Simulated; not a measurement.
# H2S on the 1x1 (110) surface of rutile SnO2 (cut with top plane O), one in a 2x1 cell, started at the site 'over O at depth 1.3 Å'

Host crystal: rutile SnO2, with a band gap (PBE, scalar-relativistic without spin-orbit coupling).

Calculation: PBE with D3(BJ) dispersion (plane waves to 420 eV, PAW).

Slab: 51 atoms, 13.1 Å thick at the start under the adsorbate; k 3x3x1, smearing 0.01 eV, dipole-corrected; 22 atoms held, the rest relaxed; no symmetry held; no spin, no spin-orbit, no U. At the end it is bonded to O + Sn. In D3-corrected PBE it is, or lies within 0.03 eV of, the lowest of the starts that converged.

```json
{
 "energy of the end state, in which the adsorbate came apart, against H2S(g)": "-184 kJ/mol",
 "change_of_the_step_from_the_bottom_to_the_top_vacuum_level_against_the_clean_slab": "-0.44 eV",
 "energy_released_by_relaxation": "2.37 eV",
 "height of the binding atom over the mean of the host atoms within 0.3 Å of the top one": "1.110 Å",
 "largest_move_of_a_host_atom": "0.25 Å",
 "note": "in the relaxation the adsorbate left its starting site by 1.7 Å",
 "cost": "very roughly 50 core-minutes"
}
```

A negative adsorption energy means that the adsorbate is more stable on the surface than in its reference.
